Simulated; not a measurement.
## What O → F does to HfO2

Start from HfO$_{2}$ (space group P4_2/nmc, No. 137; a = 3.577 Å, c = 5.204 Å).

One thing is altered: every O is replaced by F, then cell and atoms are relaxed.

Computed with DFT with r2SCAN, PAW potentials and a 500 eV plane-wave cutoff, no spin-orbit coupling, earlier PAW set. Γ-centred 15×15×15 mesh, Fermi–Dirac width 0.05 eV, for the changed cell.

- Volume per atom = 13.10 Å³ (base 11.10 Å³)
- Density = 9.15 g/cm³ (base 10.50 g/cm³)
- Space group = Fm-3m (No. 225) (base P4_2/nmc (No. 137))
- Band gap = zero (base 5.27 eV)
- Magnetic state = ferromagnetic (base not spin-polarised)
- Largest site moment = 0.80 μB (base 0.00 μB)

Final structure:

```
HfF2
1.0
    0.00000     2.69849     2.69849
    2.69849     0.00000     2.69849
    2.69849     2.69849     0.00000
Hf F
1 2
Direct
  0.00000   0.00000   0.00000
  0.75000   0.75000   0.75000
  0.25000   0.25000   0.25000
```

Other magnetic orders, which the real material may have, were not ruled out. With Hf present, leaving out spin-orbit coupling can change the band edges. Stability against distortions was not tested. As relaxed here, HfF2 is a hypothetical phase, not in the database extracts checked. This is not the structure that HfO2 has at room temperature and ambient pressure.
